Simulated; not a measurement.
# Evanescent states of ZrO₂ (P4_2/nmc, 6 atoms a cell, 11.3 Å³ an atom) along the normal of (111)

These are r2SCAN (plane waves, PAW) values and carry that method's errors.

The gap is the functional's own, uncorrected, and κ follows it; spin-orbit coupling is left out.

Energies count from the valence-band top; κ is the least over a 8×6 mesh across the current.

```json
[
 {"E (eV)": "0.11", "κ (1/Å)": "0.154", "where": "off Γ"},
 {"E (eV)": "0.33", "κ (1/Å)": "0.216", "where": "Γ"},
 {"E (eV)": "0.55", "κ (1/Å)": "0.255", "where": "Γ"},
 {"E (eV)": "0.77", "κ (1/Å)": "0.283", "where": "Γ"},
 {"E (eV)": "0.99", "κ (1/Å)": "0.306", "where": "Γ"},
 {"E (eV)": "1.21", "κ (1/Å)": "…", "where": "Γ"},
 {"E (eV)": "1.43", "κ (1/Å)": "…", "where": "Γ"},
 {"E (eV)": "1.65", "κ (1/Å)": "…", "where": "Γ"},
 {"E (eV)": "1.87", "κ (1/Å)": "…", "where": "Γ"},
 {"E (eV)": "2.09", "κ (1/Å)": "…", "where": "Γ"},
 {"E (eV)": "2.31", "κ (1/Å)": "…", "where": "Γ"},
 {"E (eV)": "2.53", "κ (1/Å)": "…", "where": "Γ"},
 {"E (eV)": "2.75", "κ (1/Å)": "…", "where": "Γ"},
 {"E (eV)": "2.97", "κ (1/Å)": "…", "where": "Γ"},
 {"E (eV)": "3.19", "κ (1/Å)": "…", "where": "Γ"},
 {"E (eV)": "3.41", "κ (1/Å)": "…", "where": "Γ"},
 {"E (eV)": "3.63", "κ (1/Å)": "0.328", "where": "Γ"},
 {"E (eV)": "3.85", "κ (1/Å)": "0.306", "where": "Γ"},
 {"E (eV)": "4.07", "κ (1/Å)": "0.273", "where": "Γ"},
 {"E (eV)": "4.29", "κ (1/Å)": "0.223", "where": "Γ"},
 {"E (eV)": "4.51", "κ (1/Å)": "0.130", "where": "Γ"}
]
```

What belongs in the gaps?


- 1.21, κ (1/Å): 0.323
- 1.43, κ (1/Å): 0.337
- 1.65, κ (1/Å): 0.348
- 1.87, κ (1/Å): 0.356
- 2.09, κ (1/Å): 0.362
- 2.31, κ (1/Å): 0.365
- 2.53, κ (1/Å): 0.366
- 2.75, κ (1/Å): 0.365
- 2.97, κ (1/Å): 0.361
- 3.19, κ (1/Å): 0.354
- 3.41, κ (1/Å): 0.343
